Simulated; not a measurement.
## 2 layers of TaS2, started at antiparallel, no shift (TaS2 trigonal-prismatic (1H); facing atoms over hollows or bridges)

Values marked by level come from PBE+D3(BJ) (plane waves to 420 eV, PAW); PBE (plane waves to 420 eV, PAW); r2SCAN (plane waves to 500 eV, PAW). Geometries and values that name no level are of the first. Spin–orbit coupling is left out; the runs are not spin-polarised. Its k-point mesh 15×15×1, Fermi–Dirac width 0.05 eV. A dipole correction is on.

The gap between facing atomic planes is 2.90 Å, the step of the vacuum level across the stack (top less bottom) is 0.00 eV and the interaction energy of the frozen layers comes out as -31.7 meV/Å². The interaction energy without the D3 term at this geometry is +5.2 meV/Å², the interaction energy at r2SCAN, without a dispersion term, at this geometry comes out as -2.1 meV/Å² and the spacing and interaction energy when relaxed at plain PBE (a flat surface, so the spacing is loose) comes out as 3.9 Å and -0.9 meV/Å². The work functions of the lower and upper faces comes out as 5.95 and 5.95 eV.

```xyz
6
Lattice="3.3128 0.0000 0.0000 -1.6564 2.8690 0.0000 0.0000 0.0000 27.3800" Properties=species:S:1:pos:R:3 pbc="T T T"
S      1.6564     0.9563     9.1110
Ta     0.0000     1.9127    10.6817
S      1.6564     0.9563    12.2408
S      0.0000     1.9127    15.1392
Ta     1.6564     0.9563    16.6983
S      0.0000     1.9127    18.2690
```
